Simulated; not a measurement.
Consider TiO₂ in the anatase structure (space group I4_1/amd, No. 141).

```
CELL_PARAMETERS angstrom
     -1.88487     1.88487     4.77774
      1.88487    -1.88487     4.77774
      1.88487     1.88487    -4.77774
ATOMIC_POSITIONS crystal
  Ti 0.50000 0.50000 0.00000
  Ti 0.25000 0.75000 0.50000
  O  0.29253 0.29253 0.00000
  O  0.04253 0.54253 0.50000
  O  0.45747 0.95747 0.50000
  O  0.70747 0.70747 0.00000
```

Cartesian axes are those of the cell as printed.

Method: PBEsol, PAW, cutoff 420 eV, no spin-orbit coupling, earlier PAW set.

Base values:

- Pressure: 0.0 kbar

Perturbation: a pure shear with ε_xz = ε_zx = 0.0365; the atoms relax in the strained cell.

### Question
How does this affect the pressure?

### Answer
The pressure (mean of the normal stresses, compression positive) goes from zero to -3.9 kbar.

No phonon test of stability was made. All final runs are without spin polarisation.
